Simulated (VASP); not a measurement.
## TlBr: transverse stress against strain

TlBr (CsCl type, Pm-3m, 33.110 Å³/atom and stress up to 0.08 GPa in the relaxed cell, cube axes along x, y and z) under an equal strain ε along x and y, with z held. PBE in VASP (plane waves, PAW), 480 eV, 8×8×8 Γ-centred mesh, Gaussian smearing 0.05 eV; ions are relaxed, or left where forces stay under 0.02 eV/Å, within the symmetry of each cell. Stress is positive for a compressed cell.

Here s stands for strain and y for stress zz.

```csv
strain (%),stress zz (GPa)
-1.50,0.49
-1.00,0.34
-0.50,0.21
0.00,0.08
0.50,-0.04
1.00,-0.14
1.50,-0.24
3.00,?
```

Task: Using a straight line, estimate the missing y at s = 3.00 from the other rows, showing the fit.

Result: Means: s 0, y 0.100. About the means, the sum of products is -1.7000 and the sum of squares of s is 7.0000; the slope is their ratio. Least squares gives y = 0.100 - 0.2429·s. Residuals (row less fit): 0.026, -0.003, -0.011, -0.020, -0.019, 0.003, 0.024; standard error 0.021 (degrees of freedom: 5). The slope gives the elastic constant 2C12 = 24.3 ± 0.8 GPa (± standard error of the fit, which holds the terms cut off). At the withheld row, y = 0.100 - 0.2429 × 3.0 = -0.629 GPa. The calculation gives -0.48 GPa, 0.149 GPa above the prediction (15.4 % of the range of y in the table). The row lies outside the fitted rows, so this is an extrapolation. From the scatter of the fitted rows alone, a prediction at this place has a standard error of 0.032 GPa, so the miss is 4.7 times that.

A polynomial of degree 2 through the 12 other runs of the series gives -0.47 there, so most of the miss is curvature that the fit leaves out. The primitive cell can neither tilt nor turn polar against its symmetry, as such crystals can under strain. Spin-orbit coupling is left out, which can shift these values for the heavy elements here. Rows are the converged runs of the series near zero and its far end, less any whose ions stayed unrelaxed beside relaxed ones; series whose fitted rows scatter by over a few per cent of the range, as at a crossing or softening among them, aren't shown in this form. Most that stay on the fit to the last digits aren't either.
